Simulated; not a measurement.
Response to strain in LiVC2O6

Consider LiVC$_{2}$O$_{6}$ (space group R-3, No. 148; ferromagnetic; a cell from a computed database, its experimental status unchecked).

```
LiVC2O6
1.0
    2.31132     1.33444     4.93246
   -2.31132     1.33444     4.93246
    0.00000    -2.66888     4.93246
Li V C O
1 1 2 6
Direct
  0.00000   0.00000   0.00000
  0.50000   0.50000   0.50000
  0.24473   0.24473   0.24473
  0.75527   0.75527   0.75527
  0.74017   0.04114   0.48400
  0.25983   0.95886   0.51600
  0.48400   0.74017   0.04114
  0.51600   0.25983   0.95886
  0.04114   0.48400   0.74017
  0.95886   0.51600   0.25983
```

Cartesian axes are those of the cell as printed.

Strains are applied to the cell and any free atomic positions relax; under stress the whole cell relaxes.

Calculations: PBEsol (PAW, no spin-orbit coupling).

Notes on the quantities. energy relative to the base: free energy F.

| change | volume per atom | energy relative to the base | largest site moment |
|---|---|---|---|
| base | 9.13 Å³ | 0 meV/atom | 1.51 μB |
| isotropic strain −3.02 % | 8.33 Å³ | ___ | 1.48 μB |
| uniaxial strain ε_yy = −3.65 % | 8.79 Å³ | ___ | 1.49 μB |
| uniaxial stress, 1 GPa compression along z | 9.06 Å³ | +0.3 meV/atom | 1.51 μB |

Problem. What belongs in the blanks?

Solution. 
- isotropic strain −3.02 %, energy relative to the base: +22 meV/atom
- uniaxial strain ε_yy = −3.65 %, energy relative to the base: +8.0 meV/atom

The magnetic state is the one reached from the starting moments; the real material's order can differ, and small cells can't hold many antiferromagnetic ones. Stability under load was not tested beyond the relaxation. No Hubbard U is applied, and correlation can decide whether such a compound is a metal.
